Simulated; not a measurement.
A self-consistent single point of MgS (Fm-3m, 2 atoms in the cell) with the unnamed code.

Level of theory: PBE, PAW files (plane waves; the unnamed code).

The change in words: lattice scaled by 0.98. Reference geometry:
```
MgS
1.0
    0.00000     2.61924     2.61924
    2.61924     0.00000     2.61924
    2.61924     2.61924     0.00000
Mg S
1 1
Direct
  0.00000   0.00000   0.00000
  0.50000   0.50000   0.50000
```

Reference input (self-consistent single point, DFT, PBE, plane waves, PAW files): basis.ecutwfc = 420 eV; kpoints.mp_grid.grid = 7 7 7; hamiltonian.xc = pbe; hamiltonian.pseudopotentials = {kind: paw} (the program's default PAW files); scf.occupations.method = fermi_dirac; scf.occupations.width = 0.02 eV. This run's input differs from it in these lines:

```diff
@@ -3,5 +3,5 @@
   lattice:
-    - [0.00000000, 2.61924500, 2.61924500]
-    - [2.61924500, 0.00000000, 2.61924500]
-    - [2.61924500, 2.61924500, 0.00000000]
+    - [0.00000000, 2.56686000, 2.56686000]
+    - [2.56686000, 0.00000000, 2.56686000]
+    - [2.56686000, 2.56686000, 0.00000000]
   atoms:
```

Output, abridged:

```
SCF iter   1: F=—  HF=-2828.715406 eV  |F-HF|=—  |Δ(HF+E_count)|=         —  Δρ=3.63e-2  dr2=3.08e-1  ethr=3.10e-3  ⟨swp⟩=6.4  Hψ=1652  notcnv=0
all-band conjugate gradients solve this SCF's bands
preconditioner: auto → none
SCF iter   2: F=—  HF=-2828.696560 eV  |F-HF|=—  |Δ(HF+E_count)|=   1.88e-2  Δρ=1.46e-2  dr2=3.73e-2  ethr=1.93e-3  ⟨swp⟩=3.0  Hψ=616  notcnv=0
SCF iter   3: F=—  HF=-2828.717394 eV  |F-HF|=—  |Δ(HF+E_count)|=   2.08e-2  Δρ=3.83e-3  dr2=4.06e-3  ethr=2.33e-4  ⟨swp⟩=3.0  Hψ=447  notcnv=0
SCF iter   4: F=—  HF=-2828.719800 eV  |F-HF|=—  |Δ(HF+E_count)|=   2.41e-3  Δρ=7.01e-4  dr2=8.70e-5  ethr=2.54e-5  ⟨swp⟩=2.0  Hψ=391  notcnv=0
SCF iter   5: F=—  HF=-2828.719897 eV  |F-HF|=—  |Δ(HF+E_count)|=   9.75e-5  Δρ=9.42e-5  dr2=1.47e-6  ethr=5.44e-7  ⟨swp⟩=2.5  Hψ=355  notcnv=0
SCF iter   6: F=-2828.719899 eV  HF=-2828.719899 eV  |F-HF|=2.97e-9  |Δ(HF+E_count)|=   1.28e-6  Δρ=6.94e-6  dr2=1.68e-8  ethr=6.25e-10  ⟨swp⟩=7.3  Hψ=1249  notcnv=0
SCF 1 converged in 6 iterations: F = -2828.719899 eV  dr2 = 1.68e-8
Free energy (F): -2828.719899 eV
Internal energy: -2828.719899 eV  (E = F + TS)
E sigma→0 (E₀):  -2828.719899 eV
Fermi energy:    8.375860 eV
--- Forces (eV/Å), atoms counted from 1 ---
  atom   1  Mg    -0.00000000     0.00000000    -0.00000000
  atom   2  S      0.00000000    -0.00000000    -0.00000000
--- Stress (GPa, compression-positive) ---
        4.611138       0.000000       0.000000
        0.000000       4.611138      -0.000000
        0.000000      -0.000000       4.611138
  P = ⅓ Tr σ = 4.6111 GPa (46.111 kbar)
  The stress holds the Pulay correction. Without it, at fixed plane waves, as pw.x and ABINIT print it: P = 4.5982 GPa
```

The run converged in 6 iterations. Against the reference run the free energy goes up by 13.2 meV/atom, the pressure goes from -0.36 to 4.61 GPa and the gap on the mesh goes from 2.957 to 3.090 eV.

The starting cell comes from a database of computed structures (which also holds hypothetical and non-ambient phases and stackings), without a prior relaxation at this level. Its lattice was rescaled by a random factor within 2.5 % of one. For this run, on top of that: lattice scaled by 0.98. With a pressure of about 5 GPa the cell is away from its equilibrium volume at this level. The unnamed code's pressure includes its estimate of the finite-basis (Pulay) stress.

Keys are those of the unnamed code.
